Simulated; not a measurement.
## W: energy against volume

W (bcc, Im-3m, 16.136 Å³/atom at rest, cube axes along x, y and z) under an equal strain ε along all three axes. PBE in a plane-wave DFT program (PAW, default set), 420 eV, 29×29×29 Γ-centred mesh, Fermi-Dirac smearing 0.10 eV; ions are relaxed within the symmetry of each cell.

Here V stands for volume and E for E less E0.

```csv
volume (Å³/atom),E less E0 (meV/atom),pressure (GPa)
14.727,?,?
15.187,58.35,20.81
15.421,32.27,15.08
15.657,14.09,9.72
15.896,3.45,4.70
16.136,0.00,0.00
16.380,3.41,-4.39
16.625,13.36,-8.49
16.873,29.55,-12.31
17.124,51.68,-15.87
```

Using the third-order Birch-Murnaghan form, a cubic in V^(-2/3), estimate the missing E at V = 14.727 from the other rows, showing the fit.

With u = V^(-2/3) - 0.157, the rows have u = 0.006062, 0.004408, 0.002782, 0.001176, -0.000396, -0.001955, -0.003482, -0.004990, -0.006479. Least squares gives E = 0.223 + 1091.2·u + 1398424·u² + 590068·u³. Residuals (row less fit): -0.008, 0.014, -0.005, 0.009, -0.010, -0.020, 0.007, 0.025, -0.015; standard error 0.019 (degrees of freedom: 5). Its minimum lies at u = -0.000390, so V0 = (0.156610)^(-3/2) = 16.14. There d²E/du² = 2795000 and d³E/du³ = 3540000, so B0 = (4/9) × 16.14^(-7/3) × 2795000 × 0.160218 = 303 GPa (the last factor turns the table's units into GPa). At the withheld row, u = 0.009440, so E = 0.223 + 1091.2 × 0.009440 + 1398424 × 0.009440² + 590068 × 0.009440³ = 135.639 meV/atom. The calculation gives 135.70 meV/atom, 0.061 meV/atom above the prediction (0.0 % of the range of E in the table). The row lies outside the fitted rows, so this is an extrapolation. From the scatter of the fitted rows alone, a prediction at this place has a standard error of 0.090 meV/atom, so the miss is 0.7 times that.

In a metal these values are sensitive to mesh and smearing; energies are taken to zero smearing, stresses follow the free energy. Other structures, which can take over under pressure, weren't tried. Rows are the converged runs of the series near zero and its far end; series whose fitted rows scatter by over a few per cent of the range, as at a crossing or softening among them, aren't shown in this form.
